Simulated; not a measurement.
A free triangular strip chain of Li atoms, off equilibrium:

```xyz
2
Lattice="14.0000 0.0000 0.0000 0.0000 11.0000 0.0000 0.0000 0.0000 3.1320" Properties=species:S:1:pos:R:3 pbc="T T T"
Li     5.6950     5.5000     0.0000
Li     8.3050     5.5000     1.5660
```

The numbers are results of PBE (plane waves to 420 eV, PAW), not measurements. Mesh 1×1×96. No spin polarisation, so a magnetic state wasn't tested. Isolated but for its images some 11 Å away. A hypothetical model. Fermi–Dirac width 0.02 eV.

Task: What forces act on the atoms (eV/Å, in the order given)?

Result: 
```csv
atom,Fx,Fy,Fz
Li1,0.096,0.000,0.000
Li2,-0.096,0.000,0.000
```
